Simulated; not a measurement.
## Computed paths: Ti-vacancy pair in fcc Al, neutral cell

Consider Ti-vacancy pair (Ti on one host Al site, one Al site vacant) in fcc Al, neutral cell. The numbers are results of PBE, PAW (plane waves to 420 eV), not measurements.

32-site cell at the relaxed PBE lattice, a 3×3×3 k-point mesh shifted by half a step, smearing 0.10 eV, spin-restricted, no finite-size correction. Static, classical nuclei. Forms of the defect that were not tried may lie lower.

Barriers: single points on a 5×5×5 k-point mesh shifted by half a step at the bands' geometries (they differ from the bands' own by up to 0.10 eV, and are uncertain by about as much).

```json
[
 {"Route": "one Al atom jumps into the vacancy from a nearby Al site (Ti-vacancy distance between ideal sites 2.86 → 4.04 Å)", "Start site over the lowest site run (eV)": "0.39", "Hop (Å)": "2.74", "Forward barrier (eV)": "0.36", "Backward barrier (eV)": "0.76", "Neighbours at the start": "2 Al at 2.80, 2 Al at 2.81, 2 Al at 2.86, 2 Al at 2.87, 2 Al at 2.90, Al at 2.93 Å", "Neighbours at the saddle": "2 Al at 2.60, 2 Al at 2.64, Al at 3.00, Al at 3.17, Al at 3.26; Ti at 3.17 Å", "Saddle order": "not checked, on a symmetry element", "Forward, on the band's own sampling (eV)": "0.38"},
 {"Route": "Ti and the vacancy change places (Ti-vacancy distance between ideal sites 2.86 Å throughout)", "Start site over the lowest site run (eV)": "0.39", "Hop (Å)": "2.96", "Forward barrier (eV)": "1.22", "Backward barrier (eV)": "1.22", "Neighbours at the start": "Al at 2.80, 6 Al at 2.82, 4 Al at 2.83 Å", "Neighbours at the saddle": "4 Al at 2.66, 4 Al at 3.06 Å", "Saddle order": "not checked, on a symmetry element", "Forward, on the band's own sampling (eV)": "1.32"}
]
```

Paths come from CI-NEB runs. Of the routes that converged and passed our checks, the lowest saddle point lies 0.76 eV above the lowest of the sites run (one Al atom jumps into the vacancy from a nearby Al site (Ti-vacancy distance between ideal sites 2.86 → 4.04 Å)); other sites, such as split forms, and other routes may lie lower. A band can be held on a symmetry element, so unchecked saddle points there may be too high.

The whole set of runs took around 1.3 core-hours (rough).
